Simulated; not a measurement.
The slab is beta-cristobalite SiO2(100) with geminal silanols, 2x2 cell, lowest Si atoms H-capped and held; cell 10.3 x 10.3 Å; in-plane lattice constant set by hand; about 5 Å thick over the host's atoms, 20 atoms held. All values below come from PBE-D3(BJ) (plane waves to 420 eV, PAW). k mesh 1 x 1 x 1. The slab states were run without spin polarisation. Results hold for this slab, coverage and mesh. All energies are electronic energies at 0 K, without vibrations. Each state was relaxed from one prepared geometry.

End state of this step: the surface fragment of SiHCl3 exchanges a second ligand with a neighbouring O-H group. Atoms near the product:

```
atom     x (Å)  y (Å)  z (Å)
------  ------  -----  -----
Si(1)    0.186  5.498  5.748
O(14)   -0.261  4.256  4.802
O(38)   -1.005  0.666  6.842
O(40)    1.542  5.088  6.561
H(41)   -1.377  4.573  8.110
O(42)   -0.981  5.777  6.868
H(43)   -1.926  5.756  6.574
O(48)   -3.600  5.224  6.556
H(49)   -3.559  4.525  7.239
Si(a0)   2.715  5.627  7.544
Cl(a2)  -2.055  3.683  8.826
Cl(a3)   2.170  7.469  8.335
H(a4)    2.892  4.695  8.672
```

**Question.** What energy does it take to move HCl into the gas, one a cell, with the surface relaxed behind it, and what are its closest contacts before it leaves?

**Answer.** 0.40 eV. Its closest contacts to the rest of the cell: H(41)...O(42) 1.77 Å, H(41)...H(43) 2.02 Å, Cl(a2)...H(49) 2.34 Å.

The cristobalite slab is an idealised model of a hydroxylated silica surface, not a relaxed bulk phase.
